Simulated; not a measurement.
Cubic perovskite BaHfO₃, relaxed (plane waves) with several semilocal functionals. Each gives its own volume and its own bulk modulus:

| level | V0 (Å³/atom) | bulk modulus (GPa) | ln V0 | ln B0 |
|---|---|---|---|---|
| LDA | 14.003 | 182.6 | 2.6393 | 5.2073 |
| PBEsol-D3(BJ) | 14.138 | 176.5 | 2.6489 | 5.1733 |
| PBEsol | 14.374 | 169.3 | 2.6654 | 5.1317 |
| revPBE | 15.154 | 146.7 | 2.7183 | 4.9884 |
| RPBE | 15.258 | 143.8 | 2.7251 | 4.9684 |
| BLYP | 15.326 | 147.0 | 2.7296 | 4.9904 |

Problem. Fit a straight line to ln B0 against ln V0. What does it predict for rVV10, whose volume is 14.999 Å³/atom?

Solution. With x = ln V0 and y = ln B0: means 2.68777 and 5.07658; Σ(Δx Δy) = -0.02166, Σ(Δx²) = 0.008436, so the slope is -2.57. At x = 2.7080 the line gives y = 5.07658 + (-2.57) × (2.7080 − 2.68777) = 5.0246, or 152.1 GPa. The run with rVV10 gives 159.4 GPa, +4.8 % from the line. The rows used scatter about it by up to 2.2 %, while the largest value lies 27 % above the smallest.

The program's density-functional and Hartree–Fock values are scalar-relativistic unless marked +SOC, with PAW data made under PBE.

The program is a quantum-chemistry and plane-wave code.
